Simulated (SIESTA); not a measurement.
## A short convergence ladder for Cd3Pt (I4/mmm, 4 atoms in the cell)

```yaml
crystal:
  lattice:
    - [-2.08638, 2.08638, 4.33726]
    - [2.08638, -2.08638, 4.33726]
    - [2.08638, 2.08638, -4.33726]
  atoms:
    - { symbol: Cd, position: [0.75000, 0.25000, 0.50000] }
    - { symbol: Cd, position: [0.25000, 0.75000, 0.50000] }
    - { symbol: Cd, position: [0.50000, 0.50000, 0.00000] }
    - { symbol: Pt, position: [0.00000, 0.00000, 0.00000] }
```

Base method: SIESTA with LDA PW92, numerical atomic orbitals DZP, PseudoDojo LDA standard norm-conserving potentials (rewritten from UPF to PSML).

Base settings: XC.functional = LDA; XC.authors = PW92; potentials = PseudoDojo LDA standard; PAO.BasisSize = DZP; PAO.EnergyShift = 0.01 Ry; MeshCutoff = 350 Ry; kgrid.MonkhorstPack = 5 5 5; OccupationFunction = FD; ElectronicTemperature = 100 meV; MaxSCFIterations = 150.

Core times come from one kind of shared machine, to one figure; runs under 30 s give none.

**The force threshold of a relaxation**

On Cd3Pt (I4mm, 4 atoms in the cell): one atom moved by 0.15 angstrom.

In this ladder: MD.TypeOfRun = Broyden; MD.Steps = 40.

The mesh stays at the base's, so the ladder's end is converged at best in this setting alone.

Only quantities that move along the ladder and can be compared are tabulated. At the last step the largest force left, 0.0014 eV/Å, is still above the 0.001 eV/Å asked for, so that step is a reference for the others and not a fully relaxed end.

```tsv
MD.MaxForceTol	free energy less the last step's (meV/atom)	largest force left (eV/Å)	relaxation steps	core time / last (rough)
0.2 eV/Ang	1.21	0.1362	3	0.3
0.1 eV/Ang	0.01	0.0147	5	0.2
0.05 eV/Ang	0.01	0.0147	5	0.3
0.03 eV/Ang	0.01	0.0147	5	0.2
0.02 eV/Ang	0.01	0.0147	5	0.3
0.01 eV/Ang	0.00	0.0025	6	0.3
0.005 eV/Ang	0.00	0.0025	6	0.3
0.002 eV/Ang	0.00	0.0019	11	0.4
0.001 eV/Ang	0.00	0.0014	23	1
```

Coarsest MD.MaxForceTol that holds the largest force left within 0.005 eV/Å of the last step, with all finer ones: 0.01 eV/Ang, at about 0.3 of the last step's time; the step before is off by 0.013 eV/Å.

Coarsest MD.MaxForceTol that holds the free energy within 0.1 meV/atom of the last step, with all finer ones: 0.1 eV/Ang, at about 0.2 of the last step's time; the step before is off by 1.2 meV/atom.

On the base run: the starting cell comes from a database of computed structures (which also holds hypothetical and non-ambient phases and stackings), without a prior relaxation at this level. Its lattice was rescaled by up to half a per cent. Spin polarisation is off. Values carry the incompleteness of an atom-centred basis. In the base run, with a pressure of about -14 GPa the cell is away from its equilibrium volume at this level.
